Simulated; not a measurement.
Start from AlN in the wurtzite structure (space group P6_3mc, No. 186; a = 3.130 Å, c = 5.018 Å). Axes: x lies along a and z along c of the hexagonal cell.

Calculations: PBE, without spin-orbit coupling.

One thing is altered: a pure shear with ε_yz = ε_zy = -0.0136, atoms relaxed at fixed cell.

Problem. Predict the stress tensor and what it implies for the stiffness.

Solution. Stress of the strained cell less that of the base (GPa, compression positive):
```
   0.02    0.00    0.00
   0.00   -0.10    3.03
   0.00    3.03    0.11
```

Then −Δσ/γ with γ = 2ε = -0.0272 gives secant stiffness values (nonlinear terms included at this strain): C44 ≈ 111 GPa.

Whether these cells are dynamically stable was not tested.
